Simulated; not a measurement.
A periodic model of amorphous Al26O41H4 on silicon (001): The frame is taken from a snapshot of dynamics held at 1300 K (mean kinetic temperature of the stretch 1419 K), run with the CHGNet potential and a short-range wall. O atoms were pushed apart under 1.9 Å during the dynamics, to hinder bonds among them. The film was packed at a set density and make-up, and crystal atoms are held in the hot stages. The stretch lasted under a few ps.

```yaml
crystal:
  lattice:
    - [7.73575, 0.00000, 0.00000]
    - [0.00000, 7.73575, 0.00000]
    - [0.00000, 0.00000, 25.92698]
  atoms:
    - { symbol: Si, position: [0.20172, 0.23204, 0.99854] }
    - { symbol: Si, position: [0.24352, 0.66984, 0.00666] }
    - { symbol: Si, position: [0.77121, 0.31656, 0.02168] }
    - { symbol: Si, position: [0.64873, 0.88576, 0.02123] }
    - { symbol: Si, position: [0.27245, 0.89199, 0.07144] }
    - { symbol: Si, position: [0.23114, 0.44100, 0.07303] }
    - { symbol: Si, position: [0.75657, 0.08069, 0.07659] }
    - { symbol: Si, position: [0.75396, 0.57855, 0.06398] }
    - { symbol: Si, position: [0.00000, 0.00000, 0.11706] }
    - { symbol: Si, position: [0.00000, 0.50000, 0.11706] }
    - { symbol: Si, position: [0.50000, 0.00000, 0.11706] }
    - { symbol: Si, position: [0.50000, 0.50000, 0.11706] }
    - { symbol: Si, position: [0.00000, 0.25000, 0.16980] }
    - { symbol: Si, position: [0.00000, 0.75000, 0.16980] }
    - { symbol: Si, position: [0.50000, 0.25000, 0.16980] }
    - { symbol: Si, position: [0.50000, 0.75000, 0.16980] }
    - { symbol: Si, position: [0.25000, 0.25000, 0.22255] }
    - { symbol: Si, position: [0.25000, 0.75000, 0.22255] }
    - { symbol: Si, position: [0.75000, 0.25000, 0.22255] }
    - { symbol: Si, position: [0.75000, 0.75000, 0.22255] }
    - { symbol: Si, position: [0.25000, 0.00000, 0.27529] }
    - { symbol: Si, position: [0.25000, 0.50000, 0.27529] }
    - { symbol: Si, position: [0.75000, 0.00000, 0.27529] }
    - { symbol: Si, position: [0.75000, 0.50000, 0.27529] }
    - { symbol: Si, position: [0.00000, 0.00000, 0.32804] }
    - { symbol: Si, position: [0.00000, 0.50000, 0.32804] }
    - { symbol: Si, position: [0.50000, 0.00000, 0.32804] }
    - { symbol: Si, position: [0.50000, 0.50000, 0.32804] }
    - { symbol: Si, position: [0.86258, 0.28397, 0.36641] }
    - { symbol: Si, position: [0.04931, 0.78016, 0.38139] }
    - { symbol: Si, position: [0.56925, 0.26885, 0.38643] }
    - { symbol: Si, position: [0.48923, 0.75760, 0.37393] }
    - { symbol: Si, position: [0.32031, 0.19345, 0.47413] }
    - { symbol: Si, position: [0.33979, 0.82815, 0.43999] }
    - { symbol: Si, position: [0.69128, 0.56799, 0.44450] }
    - { symbol: Si, position: [0.77138, 0.83053, 0.41671] }
    - { symbol: Al, position: [0.88997, 0.09750, 0.65177] }
    - { symbol: Al, position: [0.47738, 0.25958, 0.59449] }
    - { symbol: Al, position: [0.47534, 0.87566, 0.60964] }
    - { symbol: Al, position: [0.04776, 0.13775, 0.74486] }
    - { symbol: Al, position: [0.78732, 0.68853, 0.67319] }
    - { symbol: Al, position: [0.46782, 0.49489, 0.66392] }
    - { symbol: Al, position: [0.91722, 0.81047, 0.79247] }
    - { symbol: Al, position: [0.33688, 0.92719, 0.78702] }
    - { symbol: Al, position: [0.68718, 0.78848, 0.89333] }
    - { symbol: Al, position: [0.63106, 0.21766, 0.75212] }
    - { symbol: Al, position: [0.94140, 0.90959, 0.97479] }
    - { symbol: Al, position: [0.24765, 0.10382, 0.65776] }
    - { symbol: Al, position: [0.60495, 0.98259, 0.51600] }
    - { symbol: Al, position: [0.49696, 0.44684, 0.92352] }
    - { symbol: Al, position: [0.25275, 0.54244, 0.74291] }
    - { symbol: Al, position: [0.96007, 0.05484, 0.87367] }
    - { symbol: Al, position: [0.54440, 0.54953, 0.52577] }
    - { symbol: Al, position: [0.62999, 0.63883, 0.77464] }
    - { symbol: Al, position: [0.22174, 0.29915, 0.83639] }
    - { symbol: Al, position: [0.38982, 0.90117, 0.96765] }
    - { symbol: Al, position: [0.95467, 0.06864, 0.51540] }
    - { symbol: Al, position: [0.12640, 0.45262, 0.62533] }
    - { symbol: Al, position: [0.47373, 0.14081, 0.86867] }
    - { symbol: Al, position: [0.84221, 0.36764, 0.91783] }
    - { symbol: Al, position: [0.09604, 0.79766, 0.59891] }
    - { symbol: Al, position: [0.08648, 0.63979, 0.50835] }
    - { symbol: O, position: [0.57829, 0.45964, 0.59015] }
    - { symbol: O, position: [0.55038, 0.05724, 0.57763] }
    - { symbol: O, position: [0.32262, 0.32785, 0.95782] }
    - { symbol: O, position: [0.21876, 0.99860, 0.73135] }
    - { symbol: O, position: [0.62856, 0.34277, 0.97593] }
    - { symbol: O, position: [0.43224, 0.32266, 0.50960] }
    - { symbol: O, position: [0.16244, 0.36022, 0.77252] }
    - { symbol: O, position: [0.82692, 0.13869, 0.72417] }
    - { symbol: O, position: [0.25810, 0.54210, 0.67668] }
    - { symbol: O, position: [0.04435, 0.73399, 0.98737] }
    - { symbol: O, position: [0.11809, 0.17502, 0.48371] }
    - { symbol: O, position: [0.41981, 0.38596, 0.85987] }
    - { symbol: O, position: [0.94722, 0.86794, 0.64967] }
    - { symbol: O, position: [0.41062, 0.72164, 0.77587] }
    - { symbol: O, position: [0.04830, 0.88967, 0.54048] }
    - { symbol: O, position: [0.76703, 0.15330, 0.88800] }
    - { symbol: O, position: [0.40152, 0.65776, 0.95916] }
    - { symbol: O, position: [0.91049, 0.52947, 0.63989] }
    - { symbol: O, position: [0.73655, 0.42160, 0.78785] }
    - { symbol: O, position: [0.58699, 0.76762, 0.55103] }
    - { symbol: O, position: [0.50750, 0.19196, 0.66581] }
    - { symbol: O, position: [0.26710, 0.92951, 0.61590] }
    - { symbol: O, position: [0.79206, 0.97564, 0.47696] }
    - { symbol: O, position: [0.57607, 0.73609, 0.66357] }
    - { symbol: O, position: [0.55854, 0.07894, 0.80727] }
    - { symbol: O, position: [0.48647, 0.44098, 0.73489] }
    - { symbol: O, position: [0.96877, 0.28635, 0.98205] }
    - { symbol: O, position: [0.16598, 0.61861, 0.57322] }
    - { symbol: O, position: [0.29990, 0.65284, 0.47939] }
    - { symbol: O, position: [0.39281, 0.96223, 0.48774] }
    - { symbol: O, position: [0.95237, 0.03446, 0.80483] }
    - { symbol: O, position: [0.25538, 0.25268, 0.60550] }
    - { symbol: O, position: [0.05974, 0.23140, 0.67275] }
    - { symbol: O, position: [0.14706, 0.03391, 0.97539] }
    - { symbol: O, position: [0.47892, 0.92619, 0.89623] }
    - { symbol: O, position: [0.73045, 0.74513, 0.82775] }
    - { symbol: O, position: [0.26528, 0.08334, 0.83744] }
    - { symbol: O, position: [0.89384, 0.84282, 0.90690] }
    - { symbol: O, position: [0.78709, 0.76769, 0.73573] }
    - { symbol: O, position: [0.70815, 0.56001, 0.90927] }
    - { symbol: O, position: [0.03024, 0.33250, 0.87592] }
    - { symbol: H, position: [0.90158, 0.16861, 0.59413] }
    - { symbol: H, position: [0.82218, 0.41822, 0.81275] }
    - { symbol: H, position: [0.38067, 0.28594, 0.41957] }
    - { symbol: H, position: [0.09027, 0.67751, 0.76625] }
```

Computed with PBE, scalar-relativistic without spin-orbit coupling (plane waves to 420 eV, PAW). Sampling: a 2×2×1 Γ-centred mesh; Fermi-Dirac width 0.1 eV; no spin polarisation.

**Question.** What static pressure (without the ions' kinetic part) does the frame have on this sampling and cutoff?

**Answer.** 20.8 kbar

**Question.** Which atoms bear the largest forces, and how large is the r.m.s. force component?

**Answer.** O72 (6.39 eV/Å along [0.58, -0.79, 0.21]), Al39 (5.27 eV/Å along [0.79, -0.60, -0.13]), O90 (5.12 eV/Å along [0.32, -0.93, 0.19]), Al61 (4.72 eV/Å along [-0.65, 0.66, 0.38]), Al55 (4.55 eV/Å along [-0.69, 0.71, 0.11]), Al41 (4.52 eV/Å along [0.90, 0.10, -0.41]), O100 (4.31 eV/Å along [0.71, 0.70, -0.03]), Si34 (4.28 eV/Å along [-0.77, -0.64, 0.04]). The r.m.s. component is 1.34 eV/Å.
